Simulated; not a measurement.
A periodic model of amorphous IGZO (In₁₀Ga₁₀Zn₁₀O₄₀):

```
GaInZnO4
1.0
    9.89227    -0.05782     0.24188
   -0.05782     9.57779     0.04777
    0.24188     0.04777    10.04808
In Ga Zn O
10 10 10 40
Cartesian
  9.89534   0.30767   0.48755
  1.89266   9.12936   7.32259
  0.17524   3.29522   7.99912
  8.47101   0.57360   7.29008
  3.28826   8.62543  10.11344
  3.87725   5.30745   8.85726
  0.81808   6.45639   8.95166
  5.25524   6.79286   1.49776
  2.04866   5.76900   6.20360
  1.93826   3.11790   4.49317
  3.47639   7.95167   4.53618
  3.39080   3.89216   1.91236
  4.97606   5.04405   4.58392
  6.45742   0.06155   9.29673
  5.80081   9.47410   3.04362
  9.18432   7.32940   5.70462
  8.14613   5.33060   0.69805
  9.48131   0.70898   3.98223
  6.27018   3.10269   7.72552
  2.75432   0.81900   2.70952
  7.36910   2.27500   0.65956
  0.90571   6.04679   2.88799
  4.00067   2.08642   9.03455
  4.85026   0.73311   6.33123
  9.68664   3.27399   2.14036
  6.78467   2.85998   3.39919
  6.29316   8.02804   5.80314
  8.49013   3.84621   5.39890
  8.45792   7.53484   2.64062
  7.26365   6.11105   8.23681
  7.77189   3.92021   1.78213
  8.28146   9.56416   9.43988
  0.58602   1.24764   7.46385
  9.45571   2.38081   0.33429
  6.46147   1.43750   2.21573
  1.79639   4.65141   8.27718
  8.05159   2.75654   7.14853
  4.66754   2.46196   7.12323
  3.55548   3.57259   0.11835
  6.39163   9.38432   7.48700
  0.50235   4.11265   5.78041
  3.17982   9.32350   5.72916
  4.86307   6.83349   5.10799
  8.88367   2.48300   3.87712
  3.38172   4.37261   5.34096
  3.57650   0.33569   8.44473
  7.01344   6.44378  10.17332
  3.03285   6.91265   7.76420
  1.21766   8.44912   9.32125
  1.50815   4.17349   2.53072
  9.20474   9.32494   2.47542
  7.61256   6.84406   6.54191
  0.57412   7.32413   6.81856
  4.65908   5.06340   2.67572
  2.01159   6.86146   4.29421
  3.88475   8.94048   2.96432
  6.02926   0.14325   4.82428
  1.41108   1.14266   3.99158
  8.99148   5.07972   8.94938
  3.58981   2.43858   3.07590
  9.65907   6.29852   1.32368
  5.11295   8.81931   0.55712
  6.55870   4.07117   4.83391
  6.54888   7.76731   2.81451
  2.06682   0.56876   1.04027
  8.94564   9.22360   5.48992
  6.26588   2.00705   9.35068
  5.78138   4.85616   8.07628
  3.35789   6.53604   0.55829
  9.14037   6.40644   4.11607
```

Methods: PBE, scalar-relativistic without spin-orbit coupling; r2SCAN, scalar-relativistic without spin-orbit coupling; HSE06, scalar-relativistic without spin-orbit coupling. Neutral PBE cell, which sets geometry, pressure and energy: sampling: a 2×2×2 Γ-centred mesh; Fermi-Dirac width 0.02 eV; no spin polarisation. Exact exchange is cut at the faces of this 10 Å cell, which leaves hybrid gaps a finite-size error.

The cell was made by melting and quenching with the CHGNet potential and then relaxed with DFT. O atoms were pushed apart under 1.9 Å during the dynamics, to hinder bonds among them. The hot cell started wider than the set density and was brought back towards it in steps. It is the lowest in DFT energy of 2 quenches. It is a model cell: composition and starting density were chosen by hand, and all elements were melted together. No dispersion term was used. A short ab initio anneal came between quench and relaxation. Its density started from a set value of 5.48 and ended at 5.48 g/cm³. The quench (nominally 170 K/ps over its main leg) was far faster than any real one, so the model tends to hold more defects than a real film. A cell of this size samples the disorder only roughly. The volume was held where the preparation left it and the shape relaxed.

Question: Give the pressure, the energy against reference phases and the spacing of the highest filled and lowest empty levels.

Answer: 
| Quantity | Result |
|---|---|
| Pressure on a 2×2×2 Γ-centred mesh | 9.2 kbar |
| Largest force and stress component on that mesh (the relaxation ran on the zone centre alone) | 0.05 eV/Å and 1.0 GPa |
| Energy relative to spinel ZnGa2O4 + bixbyite In2O3 + wurtzite ZnO (lowest mix at this level among the phases computed, not always the ambient ones) | 173 meV/atom |
| Level gap on a 2×2×2 Γ-centred mesh (PBE) | 0.72 eV |
| Level gap at the zone centre (PBE) | 0.74 eV |
| Level gap at the zone centre (r2SCAN) | 1.12 eV |
| Level gap at the zone centre (HSE06) | 2.22 eV |
| Distance between the nearest levels spread over more than a fifth of the atoms or a third of the atoms of their main element (six at least) (PBE, zone centre) | 1.13 eV |

Question: At PBE and the zone centre, how localised are the states just below and above the Fermi level (participation number: the atoms over which a state spreads)?

Answer: The highest filled state is spread over 5.8 atoms' worth, largest on O38, with weights by element (charge in smoothed Voronoi cells) O 0.83, Zn 0.13, Ga 0.02. The lowest empty state is spread over 64.0 atoms' worth, largest on In3, with weights by element (charge in smoothed Voronoi cells) O 0.53, In 0.21, Zn 0.14.

At PBE the levels at the filled edge of the gap are localised (band-tail or defect states), and the nearest spread-out levels lie 1.1 eV apart at the zone centre.

Bonds are counted up to In-In 3.12 Å, In-Ga 2.90 Å, In-Zn 2.90 Å, In-O 2.70 Å, Ga-Ga 2.68 Å, Ga-Zn 2.68 Å, Ga-O 2.18 Å, Zn-Zn 2.68 Å, Zn-O 2.60 Å, O-O 1.58 Å. Two cations that share two anions don't count as bonded, nor two that share one unless they lie closer than In-In 3.04 Å, In-Ga 2.82 Å, In-Zn 2.82 Å, Ga-Ga 2.61 Å, Ga-Zn 2.61 Å, Zn-Zn 2.61 Å.
